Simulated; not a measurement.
Unnamed-code run on KRuF₆ (R3m, 8 atoms in the cell): self-consistent single point.

Method: PBEsol, default PAW files made with PBE (plane waves; the unnamed code).

The change in words: lattice scaled by 0.98; basis.ecutwfc: 30.9 Ry → 74.2 Ry. Reference geometry:
```yaml
crystal:
  lattice:
    - [3.76183, 2.17189, 2.44616]
    - [-3.76183, 2.17189, 2.44616]
    - [0.00000, -4.34378, 2.44616]
  atoms:
    - { symbol: K, position: [0.50681, 0.50681, 0.50681] }
    - { symbol: Ru, position: [0.00000, 0.00000, 0.00000], spin: 2.0 }
    - { symbol: F, position: [0.26829, 0.26829, 0.91908] }
    - { symbol: F, position: [0.73171, 0.73171, 0.08092] }
    - { symbol: F, position: [0.91908, 0.26829, 0.26829] }
    - { symbol: F, position: [0.08092, 0.73171, 0.73171] }
    - { symbol: F, position: [0.26829, 0.91908, 0.26829] }
    - { symbol: F, position: [0.73171, 0.08092, 0.73171] }
```
(The spins are starting values, not results.)

Reference input (self-consistent single point, DFT, PBEsol, plane waves, default PAW files made with PBE): basis.ecutwfc = 30.9 Ry; kpoints.mp_grid.grid = 3 3 3; hamiltonian.xc = pbesol; hamiltonian.pseudopotentials = {kind: paw} (the program's default PAW files); magnetization.spin_polarized = true; scf.occupations.method = fermi_dirac; scf.occupations.width = 0.0007 Ry. This run's input differs from it in these lines:

Unnamed-code input:
```diff
@@ -2,5 +2,5 @@
   lattice:
-    - [3.761826, 2.171891, 2.446160]
-    - [-3.761826, 2.171891, 2.446160]
-    - [0.000000, -4.343782, 2.446160]
+    - [3.686589, 2.128453, 2.397237]
+    - [-3.686589, 2.128453, 2.397237]
+    - [0.000000, -4.256906, 2.397237]
   atoms:
@@ -15,3 +15,3 @@
 basis:
-  ecutwfc: 30.9 Ry
+  ecutwfc: 74.2 Ry
 kpoints:
```

Output, abridged:

```
SCF iter   1: F=—  HF=-12138.281139 eV  |F-HF|=—  |Δ(HF+E_count)|=         —  Δρ=5.22e-2 (↑5.22e-2 ↓5.19e-2)  dr2=7.65e0  dr2_m=7.04e-1  M=3.000 μB ∫|m|=3.027 μB  β_m=0.30  ethr=3.10e-3  ⟨swp⟩=7.3  Hψ=2184  notcnv=0
Mixer restart at iter 1: flushing history
all-band conjugate gradients solve this SCF's bands
preconditioner: auto → Resta (q_TF=auto, 2.501 Å⁻¹)
   [... lines left out ...]
SCF iter  11: F=—  HF=-12135.420946 eV  |F-HF|=—  |Δ(HF+E_count)|=   4.54e-7  Δρ=4.33e-6 (↑2.75e-6 ↓4.33e-6)  dr2=4.71e-8  dr2_m=2.03e-9  M=3.000 μB ∫|m|=3.066 μB  β_m=0.91  ethr=1.20e-9  ⟨swp⟩=2.7  Hψ=922  notcnv=0  defer=51
SCF iter  12: F=-12135.420946 eV  HF=-12135.420946 eV  |F-HF|=1.47e-9  |Δ(HF+E_count)|=   5.22e-8  Δρ=1.09e-6 (↑6.81e-7 ↓1.09e-6)  dr2=3.42e-9  dr2_m=1.15e-10  M=3.000 μB ∫|m|=3.066 μB  ethr=7.02e-11  ⟨swp⟩=10.7  Hψ=2505  notcnv=0
SCF 1 converged in 12 iterations: F = -12135.420946 eV  dr2 = 3.42e-9
Magnetization: 3.0000 μB (35.0000 up, 32.0000 down)
Absolute magnetization: 3.0715 μB (∫|ρ↑−ρ↓|, with the PAW one-centre terms)
Spin contamination: 0.0053 ħ² per cell (⟨S²⟩ above its minimum at these occupations)
Per-site moments (μB) at R_I (Å): [(0.0020465719927293203, 1.1430145617390655), (1.4951079004040149, 0.7609498435826652), (0.1338035294445399, 0.7609498435826655), (0.13209499560660934, 0.7609498435826655), (0.13380352944453983, 0.7609498435826652), [...]
Free energy (F): -12135.420946 eV
Internal energy: -12135.420946 eV  (E = F + TS)
E sigma→0 (E₀):  -12135.420946 eV
Fermi energy:    3.920347 eV
--- Forces (eV/Å), atoms counted from 1 ---
  atom   1  K     -0.00000000    -0.00000000    -0.08067974
   [... lines left out ...]
  atom   8  F     -0.42624367     0.24609190    -0.36336604
--- Stress (GPa, compression-positive) ---
        4.867406       0.000000       0.000000
        0.000000       4.867406       0.000000
        0.000000       0.000000       4.832558
  P = ⅓ Tr σ = 4.8558 GPa (48.558 kbar)
  The stress holds the Pulay correction. Without it, at fixed plane waves, as pw.x and ABINIT print it: P = 4.8520 GPa
```

The run converged in 12 iterations. Against the reference run the free energy goes up by 2.0 meV/atom, the pressure goes from -1.52 to 4.86 GPa, the largest force goes from 0.450 to 0.612 eV/Å, the gap on the mesh goes from 1.193 to 1.174 eV and the size of the net moment stays at 0.38 μB/atom. The lattice and the cutoff changed together, so the energy difference mixes the compression with the finer basis and isn't the energy of compression alone.

The starting cell comes from a database of computed structures (which also holds hypothetical and non-ambient phases and stackings), without a prior relaxation at this level. Its lattice was rescaled by up to half a per cent. One atom was moved a little off its site on purpose. For this run, on top of that: lattice scaled by 0.98. With one magnetic atom in the cell only a parallel order is possible. The unnamed code's pressure includes its estimate of the finite-basis (Pulay) stress.
